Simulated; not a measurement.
Coverage and cell size: H on the 1x1 (001) surface of TiAl3 (cut with top plane 2 Al), one adsorbate a cell. Energies against ½ H2(g), without zero-point or thermal terms.

These are PBE (plane waves to 420 eV, PAW) values and carry that method's errors.

```tsv
site, area an adsorbate	atoms	E_ads (eV)	height (Å)	Δ work function (eV)	rough cost
bridge Al-Al (span 2.7 Å), 15 Å²	11	?	1.19	0.00	about 60 core-seconds (a rough figure)
bridge Al-Al (span 2.7 Å), 59 Å²	41	?	1.22	?	very roughly 5 core-minutes
top Al, 15 Å²	11	0.05	1.73	0.88	roughly 50 core-seconds
top Al, 59 Å²	41	?	1.74	0.29	about 4 core-minutes (a rough figure)
```

Problem. What belongs in the gaps?

Solution. 
- bridge Al-Al (span 2.7 Å), 15 Å², E_ads (eV): 0.07
- bridge Al-Al (span 2.7 Å), 59 Å², E_ads (eV): 0.03
- bridge Al-Al (span 2.7 Å), 59 Å², Δ work function (eV): 0.02
- top Al, 59 Å², E_ads (eV): 0.02
